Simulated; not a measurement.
Start of a relaxation of zinc blende BP, (111) cell, strained to BAs (held in plane at the lattice of BAs):

```xyz
6
Lattice="3.4008 0.0000 0.0000 -1.7004 2.9452 0.0000 0.0000 0.0000 7.5646" Properties=species:S:1:pos:R:3 pbc="T T T"
B      0.0000     0.0000     0.0000
P      0.0000     0.0000     1.8912
B      0.0000     1.9635     2.5215
P      0.0000     1.9635     4.4127
B      1.7004     0.9817     5.0431
P      1.7004     0.9817     6.9342
```

The numbers are results of PBE (plane waves to 420 eV, PAW), not measurements. Spin–orbit coupling is left out. Its k-point mesh 12×12×4, Fermi–Dirac width 0.01 eV.

Held fixed: cell quantities a, b, angles; free forces relaxed under 0.01 eV/Å.

What does it relax into, and how much energy is released?

The energy falls by 0.134 eV, and the end has space group R3m, which the start had and the run cannot lower.

```xyz
6
Lattice="3.4008 0.0000 0.0000 -1.7004 2.9452 0.0000 0.0000 0.0000 7.8034" Properties=species:S:1:pos:R:3 pbc="T T T"
B      0.0000     0.0000    -0.0108
P      0.0000     0.0000     1.9616
B      0.0000     1.9635     2.5904
P      0.0000     1.9635     4.5627
B      1.7004     0.9817     5.1915
P      1.7004     0.9817     7.1639
```
